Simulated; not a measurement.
# LiTaO3, response to strain

Consider LiTaO3 (space group P4/mbm, No. 127; a perovskite-type cell from a computed database, not the known trigonal R3c phase of LiTaO3).

```
CELL_PARAMETERS angstrom
      5.36922     0.00000     0.00000
      0.00000     5.36922     0.00000
      0.00000     0.00000     3.91485
ATOMIC_POSITIONS crystal
  Li 0.00000 0.50000 0.50000
  Li 0.50000 0.00000 0.50000
  Ta 0.50000 0.50000 0.00000
  Ta 0.00000 0.00000 0.00000
  O  0.50000 0.50000 0.50000
  O  0.00000 0.00000 0.50000
  O  0.17730 0.67730 0.00000
  O  0.82270 0.32270 0.00000
  O  0.32270 0.17730 0.00000
  O  0.67730 0.82270 0.00000
```

Cartesian axes are those of the cell as printed.

Strains are applied to the cell and any free atomic positions relax; under biaxial strain the out-of-plane vector relaxes too; under stress the whole cell relaxes.

The values are results of PBEsol, PAW, 420 eV (no spin-orbit coupling), not measurements.

| variant | volume per atom | band gap | smallest direct gap | space group |
|---|---|---|---|---|
| base | 11.29 Å³ | 2.41 eV | 2.72 eV | P4/mbm (No. 127) |
| biaxial strain +0.37 %, plane normal [001], relaxed out of plane | 11.36 Å³ | 2.40 eV | 2.74 eV | P4/mbm (No. 127) |
| isotropic strain −0.35 % | 11.17 Å³ | 2.43 eV | 2.70 eV | P4/mbm (No. 127) |
| uniaxial stress, 2 GPa tension along x | 11.34 Å³ | 2.38 eV | 2.67 eV | Pbam (No. 55) |

Spin-orbit coupling, missing from the scalar runs, can matter with Ta. Stability under load was not tested beyond the relaxation.
